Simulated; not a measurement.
**What biaxial strain +1.00 %, plane normal [001], relaxed out of plane does to NaI**

The reference is NaI in the rock salt structure (space group Fm-3m, No. 225; a = 6.528 Å). Axes: x, y, z lie along the cube axes.

It is then changed as follows: biaxial strain +1.00 %, plane normal [001], relaxed out of plane (Cartesian); in-plane vectors clamped, the third vector and the atoms free.

Method: plane-wave PAW DFT at the PBE level (unnamed code 420 eV), without spin-orbit coupling. k-mesh 9×9×9 (Γ-centred); smearing 0.05 eV (Fermi–Dirac).

| quantity | base | changed | shift |
|---|---|---|---|
| volume per atom | 34.78 Å³ | 35.30 Å³ | +0.52 Å³ |
| space group | Fm-3m (No. 225) | I4/mmm (No. 139) | – |
| shortest interatomic distance | 3.264 Å | 3.248 Å | -0.016 Å |
| energy relative to the base (free energy F) | 0 meV/atom | +0.7 meV/atom | +0.7 meV/atom |
| pressure (mean of the normal stresses, compression positive) | 0.01 GPa | -0.20 GPa | -0.21 GPa |
| band gap | 3.58 eV | 3.53 eV | -0.043 eV |
| gap character | direct at Γ | direct at Γ | – |
| electron mass | 0.27 mₑ (at Γ) | 0.27 mₑ (at Γ) | – |
| valence-band top at Γ (three highest levels, from the VBM) | 0.00, 0.00, 0.00 eV | 0.00, 0.00, -0.02 eV | – |
| valley order (the lowest conduction-band minima on the path, energy above the VBM, named in the base's zone) | Γ 3.58 eV; X along ⟨100⟩ 4.48 eV | Γ 3.53 eV; X along [001] 4.45 eV; X along [100] 4.47 eV | – |
| out-of-plane strain | – | -0.50 % | – |
| ratio −ε⊥/ε∥ | – | 0.50 | – |
| mean in-plane stress (compression positive) | – | -0.3 GPa | – |

With I present, leaving out spin-orbit coupling can change the band edges. Masses are band curvatures over ±0.01 Å⁻¹ around the edge. No phonon test of stability was made. Labels are those of the standard path for the cell's own space group.
